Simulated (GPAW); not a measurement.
## How a calculation on CrTe2 (P-3m1, 3 atoms in the cell) responds to its settings

```
CrTe2
1.0
    3.81227     0.00000     0.00000
   -1.90613     3.30152     0.00000
    0.00000     0.00000     6.11772
Cr Te
1 2
Cartesian
  0.00000   0.00000   3.05886
  0.00000   2.20101   1.54240
  1.90613   1.10050   4.57532
```
Moments meant for the start (each program seeds them in its own way; μB, in the order of the atoms Cr Te Te): 3.0 0.0 0.0.

Base run A: GPAW with LDA (Perdew-Wang 92), GPAW PAW datasets LDA (gpaw-data 1.0.1), self-consistent single point.

Its settings: spinpol = true; mode = pw; ecut = 850 eV; xc = LDA; kpts = 6 6 3; mesh shift (steps) = 0 0 0; occupations.name = methfessel-paxton; occupations.width = 0.05 eV; occupations.order = 1; nbands = -9; convergence.density = 1e-05 e/electron; convergence.energy = 1e-05 eV/electron; symmetry.symmorphic = false; symmetry.tolerance = 0.0005; maxiter = 120.

The starting cell comes from a database of computed structures (which also holds hypothetical and non-ambient phases and stackings), without a prior relaxation at this level. Its lattice was rescaled by a random factor within 2.5 % of one. With one magnetic atom in the cell only a parallel order is possible. In the base run, with a pressure of about -5 GPa the cell is away from its equilibrium volume at this level. Without a gap this mesh is coarse (it stands for a supercell whose shortest vector is 18 Å).

ΔF is the free energy per atom less that of run A. 

Run A gave: pressure (GPa) -4.59; largest force (eV/Å) 0.155; size of the net moment (μB/atom) 0.78; iterations 34.

Runs:
- B: symmetry.symmorphic: false → default
- C: symmetry.tolerance: 0.0005 → default
- D: symmetry.symmorphic: false → default; symmetry.tolerance: 0.0005 → default; symmetry.point_group: default → false
- E: symmetry.symmorphic: false → default; symmetry.tolerance: 0.0005 → default; symmetry: default → off

Which runs reach the base run's state, and which is quickest in iterations?

Runs B, C, D, E reached the same state as A (within 1 meV/atom and 0.1 μB a site). The fewest iterations to that state were 25 (C, D); the most were 34.

```tsv
run	ΔF (meV/atom)	pressure (GPa)	largest force (eV/Å)	size of the net moment (μB/atom)	iterations
A	0.00	-4.59	0.155	0.78	34
B	0.00	-4.59	0.155	0.78	34
C	-0.03	-4.60	0.156	0.78	25
D	-0.03	-4.60	0.156	0.78	25
E	-0.03	-4.60	0.155	0.78	31
```
